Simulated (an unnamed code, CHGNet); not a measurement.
## How the lattice parameter c of SrO2 (I4/mmm, No. 139; cell taken from a computed entry) moves with the method

No measured value is used here.

```json
[
 {"level (code)": "CHGNet-r²SCAN", "value (Å)": "6.624"},
 {"level (code)": "PBE (unnamed code)", "value (Å)": "___"},
 {"level (code)": "PBE-D4 (unnamed code)", "value (Å)": "6.725"},
 {"level (code)": "r²SCAN+rVV10 (unnamed code)", "value (Å)": "6.626"},
 {"level (code)": "HSE06 (unnamed code)", "value (Å)": "6.698"}
]
```

Q: Fill in the missing entries.

A: 
- PBE (unnamed code), value (Å): 6.814

CHGNet-r²SCAN, PBE, PBE-D4, r²SCAN+rVV10, HSE06: the relaxation could not lower the start's symmetry, so the cell can be a saddle point above a distorted one. K meshes differ between the levels. The unnamed code's density-functional and Hartree–Fock values are scalar-relativistic unless marked +SOC, with PAW data made under PBE.

Machine-learned potentials (CHGNet-r²SCAN) are trained on DFT data: a solid inside that data is no test of them.
